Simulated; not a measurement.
# silicon: the defect P interstitial started as a split pair with Si

All values below come from PBE, PAW (plane waves to 420 eV). The supercell holds 64 host sites (2×2×2 repeats of the unit cell), with a 2×2×2 shifted k-point sampling for the final energies. Site at the start: split with Si along <110>. Finite-size correction: monopole term and site-potential alignment. Dielectric constants: PBE linear response of the host. Host gap at this level: 0.61 eV. These values are not converged in cell size to better than tenths of an eV. The semilocal functional narrows the gap, so deep levels can fall outside it. Spin–orbit coupling is left out. Each state is the lowest found from its start.

Formation energies E_f are given with the Fermi level at the valence-band maximum. Chemical conditions: impurity bounded by its compound with the host (Δμ(P) = -0.23 eV, bounded by SiP2 (Pbam); only phases computed here count, gases as isolated molecules at 0 K). Reference phases: P: black phosphorus.

The name describes the start; the neighbours show where the added atom ended.

```csv
charge,moment (μB),point group,largest move off a lattice site (Å),neighbours of the added atom at the end (Å),image correction with alignment (eV),"E_f, impurity bounded by its compound with the host (eV)"
+2†,quenched,–,0.13,"Si 2.39, Si 2.39, Si 2.39, Si 2.39, Si 2.39, Si 2.39",0.70,–
+1,not spin-polarised,D3d,0.12,"Si 2.38, Si 2.38, Si 2.39, Si 2.39, Si 2.39, Si 2.39",0.27,2.85
0†,fractional,–,0.42,"Si 2.20, Si 2.21, Si 2.39, Si 2.64, Si 2.83, Si 2.96",0.00,3.21
−1,not spin-polarised,near C2,0.61,"Si 2.18, Si 2.19, Si 2.57, Si 2.58, Si 2.86, Si 2.86",-0.03,3.62
```

† Not settled in this cell, so no level is given: charge +2: a level filled in part, carriers not clearly localised, level within 0.1 eV of a band edge or past it; charge 0: fractional moment, a level filled in part, carriers not clearly localised.

Point groups are those of the whole cell at tolerances of 0.03 and 0.1 Å ("near" where only the looser one holds); none is given for unsettled states.

Starting moments that weren't kept: charge +2 began with 1 μB and ended with 0.0; charge 0 began with 1 μB and ended with 0.5.

No other site or start that was run ended lower by more than 0.1 eV.

Flagged in the runs: a strain field that reaches the edge of the cell.
